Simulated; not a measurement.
Take BP in the zinc blende structure (space group F-43m, No. 216; a = 4.5483 Å) as the base. Axes: x, y, z lie along the cube axes.

Computed with PBE, without spin-orbit coupling, earlier PAW set.

Strains are applied to the cell and any free atomic positions relax; under biaxial strain the out-of-plane vector relaxes too.

One change was made to it. Results:

The energy grows by 49 meV/atom; the shortest interatomic distance increases by 0.003 Å to 1.972 Å; the band gap decreases by 0.15 eV to 1.10 eV.

**Question.** Which change produced these results?
(A) biaxial strain −1.02 %, plane normal [001], relaxed out of plane
(B) biaxial strain −0.43 %, plane normal [001], relaxed out of plane
(C) biaxial strain +2.36 %, plane normal [001], relaxed out of plane
(D) biaxial strain +4.10 %, plane normal [111], relaxed out of plane

**Answer.** D, biaxial strain +4.10 %, plane normal [111], relaxed out of plane. For comparison, the energy relative to the base in the other runs: biaxial strain −1.02 %, plane normal [001], relaxed out of plane gives +3.0 meV/atom; biaxial strain +2.36 %, plane normal [001], relaxed out of plane gives +15 meV/atom; biaxial strain −0.43 %, plane normal [001], relaxed out of plane gives +0.5 meV/atom.

Whether these cells are dynamically stable was not tested.
